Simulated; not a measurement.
Effect of pressure −1 GPa on KF

Start from KF in the rock salt structure (space group Fm-3m, No. 225; a = 5.318 Å).

It is then changed as follows: hydrostatic tension (pressure −1 GPa).

Computed with Kohn–Sham DFT with the r2SCAN functional, run with PAW and 500 eV plane waves, no spin-orbit coupling. Γ-centred 11×11×11 mesh, Fermi–Dirac width 0.05 eV.

```json
[
 {"quantity": "volume per atom", "base": "18.80 Å³", "changed": "19.39 Å³", "shift": "+0.585 Å³"},
 {"quantity": "density", "base": "2.57 g/cm³", "changed": "2.49 g/cm³", "shift": "-0.08 g/cm³"},
 {"quantity": "lattice parameter a", "base": "5.318 Å", "changed": "5.373 Å", "shift": "+0.055 Å"},
 {"quantity": "shortest interatomic distance", "base": "2.659 Å", "changed": "2.686 Å", "shift": "+0.027 Å"},
 {"quantity": "enthalpy H = E + PV relative to the base's energy", "base": "–", "changed": "-0.12 eV/atom", "shift": "–"},
 {"quantity": "band gap", "base": "6.91 eV", "changed": "6.74 eV", "shift": "-0.163 eV"},
 {"quantity": "gap character", "base": "direct at Γ", "changed": "direct at Γ", "shift": "–"},
 {"quantity": "mean gap deformation potential ΔEg/Δln V", "base": "–", "changed": "-5.3 eV", "shift": "–"},
 {"quantity": "width of the top valence band", "base": "0.35 eV", "changed": "0.32 eV", "shift": "-0.03 eV"},
 {"quantity": "electron mass", "base": "0.54 mₑ (at Γ)", "changed": "0.55 mₑ (at Γ)", "shift": "–"}
]
```

Final structure:

```
KF
1.0
    0.00000     2.68644     2.68644
    2.68644     0.00000     2.68644
    2.68644     2.68644     0.00000
F K
1 1
Direct
  0.00000   0.00000   0.00000
  0.50000   0.50000   0.50000
```

Load acts through the strain it causes; cell and atoms are relaxed under it. Effective masses come from finite differences of ±0.01 Å⁻¹. Whether these cells are dynamically stable was not tested.
